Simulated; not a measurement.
Step 1 of the relaxation of Si on the B site in zinc-blende BAs, charge +1: positions (Å) and forces (eV/Å). These are PBE, PAW (plane waves to 420 eV) values and carry that method's errors. 2×2×2 shifted k-points, no spin polarisation. The relaxation began from host sites, with small random moves. Other starts of this defect can end lower.

```
64
Lattice="9.6190 0.0000 0.0000 0.0000 0.0000 -9.6190 0.0000 9.6190 0.0000" Properties=species:S:1:pos:R:3:forces:R:3 pbc="T T T"
Si    -0.0105    -0.0420    -0.0416   -1.4719    0.4341    0.5821
B     -0.0002     2.4206    -2.4626    0.3349   -0.3094    0.9937
B      2.3534     2.4350     0.0071    0.7102   -0.6789   -0.2053
B      2.4056     0.0329    -2.3546   -0.2994   -1.1381   -0.7185
As     1.1806     3.6256    -1.1496   -0.0046   -0.2049   -1.3970
As     1.2294     1.1546    -3.5828   -0.4929    0.8305   -0.4719
As     3.5912     1.1451    -1.2104    0.4057    1.4654    0.6627
As     3.6086     3.6130    -3.6005   -0.1151   -0.2064   -0.0277
B      0.0004     4.8184     0.0012   -0.4080   -0.1359    0.2277
B     -0.0523     7.2182    -2.4338    0.1955   -0.7283    0.5296
B      2.4457     7.2366    -0.0378   -0.5823   -0.5464    0.7265
B      2.3982     4.8155    -2.4030   -0.1624   -0.1287    0.2570
As     1.1634     8.3712    -1.2062    3.9217   -2.9360   -3.6818
As     1.1938     6.0097    -3.6055   -0.0141    0.0716   -0.1172
As     3.6008     6.0082    -1.2077    0.3672    0.0605   -0.2134
As     3.5992     8.4149    -3.6032    0.0609    0.1298    0.2129
B     -0.0067    -0.0003    -4.8155   -0.1859   -0.1176    0.5897
B      0.0448     2.4249    -7.2486   -0.7836   -0.3092    0.9612
B      2.3998     2.3973    -4.8085    0.1119   -0.0918    0.1360
B      2.4583    -0.0232    -7.2284   -1.0919    0.5832    0.4221
As     1.2043     3.6098    -6.0035    0.2707   -0.0633   -0.1329
As     1.1572     1.1773    -8.4471    3.7390    3.0783    3.2595
As     3.6150     1.2009    -6.0160    0.0385    0.2465   -0.0232
As     3.6013     3.6100    -8.4228    0.0524   -0.1469    0.3308
B     -0.0080     4.8054    -4.8087    0.0453    0.1148   -0.1054
B      0.0073     7.2736    -7.2192    0.3594   -1.3132    0.1332
B      2.4120     7.2098    -4.8066   -0.4118    0.2717   -0.1897
B      2.4098     4.8119    -7.2072   -0.0566    0.0308   -0.1246
As     1.1785     8.4696    -6.0268    0.6459   -0.6875    0.2928
As     1.2028     5.9774    -8.4657    0.3709    1.0109    0.8798
As     3.6113     6.0194    -6.0146   -0.0839   -0.1861    0.1494
As     3.5843     8.4012    -8.3633    0.8062   -0.0149   -1.1450
B      4.8085    -0.0047     0.0076   -0.3255   -0.3178    0.2223
B      4.8179     2.4026    -2.4072   -0.2261   -0.1929    0.1929
B      7.2490     2.4413     0.0325   -0.4990   -0.0091   -0.0933
B      7.2394     0.0536    -2.3949   -1.0018   -1.1266   -0.0367
As     6.0095     3.6110    -1.1946    0.0843   -0.0750   -0.0431
As     6.0195     1.2025    -3.6024   -0.2012    0.1607   -0.0893
As     8.3572     1.2091    -1.1976   -1.3967    3.2430   -2.6602
As     8.4241     3.6116    -3.6092   -0.3694    0.1085   -0.0668
B      4.8144     4.8157     0.0042   -0.1441    0.0101   -0.0817
B      4.8037     7.2077    -2.4026    0.3066    0.0847    0.1101
B      7.2704     7.2334     0.0086   -1.1607   -0.5505    0.0603
B      7.2079     4.8090    -2.3984    0.0362    0.0363    0.0589
As     6.0176     8.4149    -1.1427    0.0032    0.0475   -1.0536
As     6.0147     6.0090    -3.6152   -0.1109    0.0715    0.1572
As     8.3921     6.0012    -1.1486    0.3696   -0.0463   -1.0799
As     8.3726     8.3896    -3.5765    0.4289    0.8342   -0.6568
B      4.8051     0.0079    -4.8093    0.1226   -0.1860    0.0937
B      4.8171     2.4057    -7.2095    0.0595   -0.1737   -0.4042
B      7.2148     2.3997    -4.8021   -0.2556    0.4084    0.1040
B      7.2354     0.0347    -7.2584   -0.2871   -0.2937    0.7015
As     6.0121     3.6085    -6.0208   -0.0140   -0.0802    0.2291
As     6.0222     1.1909    -8.4746   -0.1652    0.5983    0.9269
As     8.4044     1.2253    -5.9578    0.4841   -0.1067   -1.1746
As     8.4393     3.6344    -8.3682   -0.0179   -0.2257   -0.6564
B      4.8059     4.8064    -4.8018    0.0579    0.0539   -0.1838
B      4.8030     7.2130    -7.2082    0.2199   -0.0903    0.1609
B      7.2136     7.2232    -4.8104   -0.2013   -0.2942    0.0424
B      7.2185     4.8032    -7.2190   -0.2198    0.3114    0.2755
As     6.0173     8.4123    -6.0061   -0.0128    0.3850   -0.3494
As     6.0120     6.0208    -8.4156    0.1174   -0.0325    0.0133
As     8.4077     6.0114    -6.0105    0.2920    0.3127   -0.0598
As     8.4092     8.3595    -8.3999   -2.2453   -1.2497    2.5475
```

The cell's energy here lies 2.81 eV above the relaxed end, reached after 5 steps.
